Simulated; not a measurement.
For cubic perovskite PbTiO3 (cubic high-temperature phase), PBE (PAW) gives:

| Quantity | Value |
|---|---|
| lattice constant a | 3.967 Å |
| bulk modulus B0 | 173 GPa |
| cohesive energy | 5.79 eV/atom |
| band gap | 1.66 eV |
| elastic constant C11 | 282 GPa |
| elastic constant C44 | 97.6 GPa |
| Voigt–Reuss–Hill shear modulus | 90.9 GPa |

Task: What does r²SCAN (PAW) give for the same quantities?

Result: 
- lattice constant a: 3.935 Å (shrinks by 0.8 %)
- bulk modulus: 193 GPa (grows by 12 %)
- cohesive energy: 5.72 eV/atom (shrinks by 0.07 eV/atom)
- band gap: 1.92 eV (rises by 0.26 eV)
- elastic constant C11: 319 GPa (rises by 13 %)
- elastic constant C44: 109 GPa (goes up by 12 %)
- Voigt–Reuss–Hill shear modulus: 103 GPa (goes up by 13 %)

For comparison: lattice constant a 3.93 Å (measured, 0 K, cubic phase extrapolated to 0 K; as tabulated in Bilc et al. (2008), arXiv:0805.0753).

Changes are worked out from the printed values.

Unless a cell is named, each level is at its own relaxed cell (PBE 12.48, r²SCAN 12.19 Å³/atom).

Levels without +SOC leave out spin–orbit coupling, which shifts energies and cells of such heavy elements.

Spin–orbit coupling is included only where a level's name says +SOC; with heavier elements it mostly lowers gaps and can invert bands. Density-functional gaps are differences of (generalised) Kohn–Sham levels.

Caveats: the relaxation could not lower the start's symmetry, so the cell can be a saddle point above a distorted one (PBE, r²SCAN). The program's density-functional and Hartree–Fock values are scalar-relativistic unless marked +SOC, with PAW data made under PBE.
